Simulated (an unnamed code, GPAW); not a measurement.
An unnamed-code input for a self-consistent single point of MgSc3Ru2 (P4/mmm, 6 atoms in the cell) (DFT, LDA (PW92), plane waves, PAW files made with PBE):

Unnamed-code input:
```yaml
crystal:
  lattice:
    - [3.26799100, 0.00000000, 0.00000000]
    - [0.00000000, 3.26799100, 0.00000000]
    - [0.00000000, 0.00000000, 10.92427500]
  atoms:
    - { symbol: Mg, position: [0.50000000, 0.50000000, 0.50000000] }
    - { symbol: Sc, position: [0.00000000, 0.00000000, 0.00000000] }
    - { symbol: Sc, position: [0.00000000, 0.00000000, 0.71455000] }
    - { symbol: Sc, position: [0.00000000, 0.00000000, 0.28545000] }
    - { symbol: Ru, position: [0.50000000, 0.50000000, 0.84736000] }
    - { symbol: Ru, position: [0.50000000, 0.50000000, 0.15264000] }
kpoints:
  mp_grid: { grid: [7, 7, 3] }
hamiltonian:
  xc: lda
  pseudopotentials: { paw: { folder: ./paw }, kind: paw }
scf:
  occupations: { method: fermi_dirac, width: 0.1 eV }
output:
  forces: true
  eigenvalues: true
  stress: true
```

**Question.** Write the same calculation as an input for GPAW.

**Answer.** This is the input that was run; spellings and numerical settings could be chosen otherwise.

```python
from ase import Atoms
from ase.units import GPa
from gpaw import GPAW

atoms = Atoms(['Mg', 'Sc', 'Sc', 'Sc', 'Ru', 'Ru'],
              cell=[[3.267991, 0.000000, 0.000000],
                    [0.000000, 3.267991, 0.000000],
                    [0.000000, 0.000000, 10.924275]],
              scaled_positions=[[0.500000, 0.500000, 0.500000],
                                [0.000000, 0.000000, 0.000000],
                                [0.000000, 0.000000, 0.714550],
                                [0.000000, 0.000000, 0.285450],
                                [0.500000, 0.500000, 0.847360],
                                [0.500000, 0.500000, 0.152640]],
              pbc=True)

calc = GPAW(mode={'name': 'pw', 'ecut': 850},
            xc='LDA',
            kpts=(7, 7, 3),
            occupations={'name': 'fermi-dirac', 'width': 0.1},
            nbands=-14,
            convergence={'forces': 0.001},
            symmetry={'symmorphic': False, 'tolerance': 0.0005},
            maxiter=120)

atoms.calc = calc

energy = atoms.get_potential_energy()
print('Energy (eV):', round(energy, 6))
forces = atoms.get_forces()
print('Forces (eV/Ang):')
print(forces.round(5))
stress = atoms.get_stress()
print('Stress (GPa, Voigt):', (stress / GPa).round(4))
```

Basis, cutoffs, solver keys and any potentials are the target program's own. This input uses DFT LDA (Perdew-Wang 92), plane waves, GPAW PAW datasets LDA (gpaw-data 1.0.1). LDA parametrisations can differ slightly between programs.

The starting cell comes from a database of computed structures (which also holds hypothetical and non-ambient phases and stackings), without a prior relaxation at this level. Its lattice was rescaled by a random factor within 2.5 % of one.
